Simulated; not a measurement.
Unnamed-code run on HfGeS (P4/nmm, 6 atoms in the cell): self-consistent single point

Method: LDA (PW92), PAW files made with PBE (plane waves; the unnamed code).

Input:

Unnamed-code input:
```yaml
# HfGeS
crystal:
  lattice:
    - [3.59488500, 0.00000000, 0.00000000]
    - [0.00000000, 3.59488500, 0.00000000]
    - [0.00000000, 0.00000000, 7.89409100]
  atoms:
    - { symbol: Hf, position: [0.00000000, 0.50000000, 0.72619000] }
    - { symbol: Hf, position: [0.50000000, 0.00000000, 0.27381000] }
    - { symbol: Ge, position: [0.50000000, 0.50000000, 0.00000000] }
    - { symbol: Ge, position: [0.00000000, 0.00000000, 0.00000000] }
    - { symbol: S, position: [0.00000000, 0.50000000, 0.37986000] }
    - { symbol: S, position: [0.50000000, 0.00000000, 0.62014000] }
basis:
  ecutwfc: 420.0
kpoints:
  mp_grid:
    grid: [7, 7, 4]
hamiltonian:
  xc: lda
  pseudopotentials:
    paw: { folder: ./paw }
    kind: paw
scf:
  occupations:
    method: fermi_dirac
    width: 0.05
output:
  forces: true
  eigenvalues: true
  stress: true
```

Output, abridged:

```
Pseudopotentials: kind: paw
Pseudopotential: Hf, paw, valence charge 26
Pseudopotential: Ge, paw, valence charge 14
Pseudopotential: S, paw, valence charge 6
Crystal: 6 atoms, lattice volume = 102.017 Å³
Basis set: ecut = 420 eV, 1979 PW (Γ)
Bands: 56, of which v1, the nominal top of the filled ones, is band 46 counted from 1 (45 counted from 0)
Symmetry: 16 space group operations
Space group: P4/nmm (ITA 129), of the structure as read, at distance tolerance 4.7e-5 Å
k-points: 30 of 196
PAW frozen core: Hf, regenerated for the run's functional, and the local potential with it
PAW frozen core: Ge, regenerated for the run's functional, and the local potential with it
PAW frozen core: S, regenerated for the run's functional, and the local potential with it
Initial density: superposition of atomic densities (chi_scale 0.1, normalization cell, long waves kept (reshape's long-wave potential 0.05 eV rms))
Initial wavefunctions: pseudopotential atomic-orbital guess
Eigensolver: davidson
Functional: x = slater, c = lda
SCF iter   1: F=—  HF=-41134.870967 eV  |F-HF|=—  |Δ(HF+E_count)|=         —  Δρ=6.34e-2  dr2=9.17e0  ethr=3.10e-3  ⟨swp⟩=7.2  Hψ=6335  notcnv=0
all-band conjugate gradients solve this SCF's bands
preconditioner: auto → Kerker (q_TF=auto, 2.682 Å⁻¹)
SCF iter   2: F=—  HF=-41133.337255 eV  |F-HF|=—  |Δ(HF+E_count)|=    1.53e0  Δρ=2.93e-2  dr2=2.90e0  ethr=3.10e-3  ⟨swp⟩=3.2  Hψ=3406  notcnv=0  defer=64
SCF iter   3: F=—  HF=-41132.868043 eV  |F-HF|=—  |Δ(HF+E_count)|=   4.69e-1  Δρ=1.43e-2  dr2=8.82e-1  ethr=3.10e-3  ⟨swp⟩=2.3  Hψ=2689  notcnv=0  defer=64
SCF iter   4: F=—  HF=-41132.698649 eV  |F-HF|=—  |Δ(HF+E_count)|=   1.69e-1  Δρ=8.55e-3  dr2=3.83e-1  ethr=9.58e-4  ⟨swp⟩=3.1  Hψ=3429  notcnv=0  defer=65
SCF iter   5: F=—  HF=-41132.637490 eV  |F-HF|=—  |Δ(HF+E_count)|=   6.12e-2  Δρ=3.75e-3  dr2=4.44e-2  ethr=4.17e-4  ⟨swp⟩=3.9  Hψ=3135  notcnv=0  defer=65
SCF iter   6: F=—  HF=-41132.627765 eV  |F-HF|=—  |Δ(HF+E_count)|=   9.72e-3  Δρ=1.62e-3  dr2=5.50e-3  ethr=4.82e-5  ⟨swp⟩=2.2  Hψ=3327  notcnv=0  defer=63
SCF iter   7: F=—  HF=-41132.628133 eV  |F-HF|=—  |Δ(HF+E_count)|=   3.68e-4  Δρ=8.02e-4  dr2=1.75e-3  ethr=5.98e-6  ⟨swp⟩=2.0  Hψ=2998  notcnv=0  defer=63
SCF iter   8: F=—  HF=-41132.627752 eV  |F-HF|=—  |Δ(HF+E_count)|=   3.82e-4  Δρ=2.29e-4  dr2=6.63e-5  ethr=1.90e-6  ⟨swp⟩=2.9  Hψ=2887  notcnv=0  defer=63
SCF iter   9: F=—  HF=-41132.627772 eV  |F-HF|=—  |Δ(HF+E_count)|=   1.98e-5  Δρ=7.01e-5  dr2=8.23e-6  ethr=7.20e-8  ⟨swp⟩=2.0  Hψ=3003  notcnv=0  defer=63
SCF iter  10: F=—  HF=-41132.627769 eV  |F-HF|=—  |Δ(HF+E_count)|=   2.10e-6  Δρ=1.94e-5  dr2=4.82e-7  ethr=8.94e-9  ⟨swp⟩=2.0  Hψ=2767  notcnv=0  defer=63
SCF iter  11: F=-41132.627769 eV  HF=-41132.627769 eV  |F-HF|=3.94e-8  |Δ(HF+E_count)|=   4.34e-8  Δρ=8.00e-6  dr2=5.05e-8  ethr=1.09e-10  ⟨swp⟩=13.1  Hψ=9113  notcnv=0
SCF 1 converged in 11 iterations: F = -41132.627769 eV  dr2 = 5.05e-8
SCF converged after 11 iterations
Free energy (F): -41132.627769 eV
Harris-Foulkes:  -41132.627769 eV  (|F-HF|=3.94e-8)
Internal energy: -41132.617302 eV  (E = F + TS)
E sigma→0 (E₀):  -41132.622536 eV
Entropy (-TS):   -0.010467 eV (-1.745 meV/atom)
Fermi energy:    15.700151 eV
--- Per-component energies (eV) ---
  E_band       = -232.802842
  E_kinetic    = 1221.547096
  E_local      = -18330.666427  (includes V_loc(G=0)·N_el)
  E_nonlocal   = 659.393035
  E_hartree    = 8885.105507
  E_xc         = -852.721917
  E_vxc        = -813.520370  (∫ρ·V_xc dr)
  E_paw        = -19929.900327  (= ΣΔE_a)
  E_vpaw       = -739.779908  (= ΣTr[D̂ρ^β])
  E_aug_tail   = 0.000269  (compensation charges beyond the density's cutoff)
  E_ewald      = -12794.411762
  E_core_change = 9.037224  (= ΣΔE_core)
  E_smearing   = -0.010467  (= −TS)
  E_closure    = 0.000000  (closes the sum)
  Σ components = -41132.627769   (vs F -41132.627769, Δ=0.00e0)
--- Forces (eV/Å), atoms counted from 1 ---
  atom   1  Hf     0.00000000     0.00000000    -0.17000277
  atom   2  Hf     0.00000000     0.00000000     0.17000277
  atom   3  Ge     0.00000000     0.00000000     0.00000000
  atom   4  Ge     0.00000000     0.00000000    -0.00000000
  atom   5  S      0.00000000     0.00000000     0.10569889
  atom   6  S      0.00000000     0.00000000    -0.10569889
  max |Σ_I F_I| component: 0.00e0 eV/Å
--- Stress (GPa, compression-positive) ---
       -4.187635       0.000000       0.000000
        0.000000      -4.187635       0.000000
        0.000000       0.000000      -3.345187
  P = ⅓ Tr σ = -3.9068 GPa (-39.068 kbar)
  The stress holds the Pulay correction. Without it, at fixed plane waves, as pw.x and ABINIT print it: P = -3.9550 GPa
--- Band table (eV; the first three rows and the last of 30) ---
  k-point 0: bands = ["-47.4046", "-47.4042", "-16.0594", "-16.0228", "-16.0223", "-16.0223", "-16.0189", "-16.0189", "-9.5418", "-9.4112", "-9.2772", "-9.2405", "-9.2405", "-9.1308", "-9.1168", "-9.1168", "-9.0667", "-9.0035", "0.0650", "1.6646", [...]
  k-point 1: bands = ["-47.4046", "-47.4042", "-16.0559", "-16.0263", "-16.0226", "-16.0226", "-16.0186", "-16.0186", "-9.5418", "-9.4112", "-9.2772", "-9.2405", "-9.2405", "-9.1308", "-9.1168", "-9.1168", "-9.0667", "-9.0035", "0.1265", "1.5083", [...]
  k-point 2: bands = ["-47.4046", "-47.4043", "-16.0514", "-16.0309", "-16.0229", "-16.0229", "-16.0183", "-16.0183", "-9.5418", "-9.4112", "-9.2772", "-9.2405", "-9.2405", "-9.1308", "-9.1168", "-9.1168", "-9.0667", "-9.0035", "0.1989", "1.3547", [...]
  k-point 29: bands = ["-47.3974", "-47.3974", "-16.1384", "-16.1373", "-16.1351", "-16.1336", "-16.0115", "-16.0106", "-9.3945", "-9.3723", "-9.2578", "-9.2518", "-9.2514", "-9.2373", "-9.1116", "-9.1054", "-9.0760", "-9.0613", "1.6661", "1.7516", [...]
```

The run converged in 11 iterations.

The starting cell comes from a database of computed structures (which also holds hypothetical and non-ambient phases and stackings), without a prior relaxation at this level. Its lattice was rescaled by a random factor within 2.5 % of one. Spin-orbit coupling is off. With a pressure of about -4 GPa the cell is away from its equilibrium volume at this level. The unnamed code's pressure includes its estimate of the finite-basis (Pulay) stress.
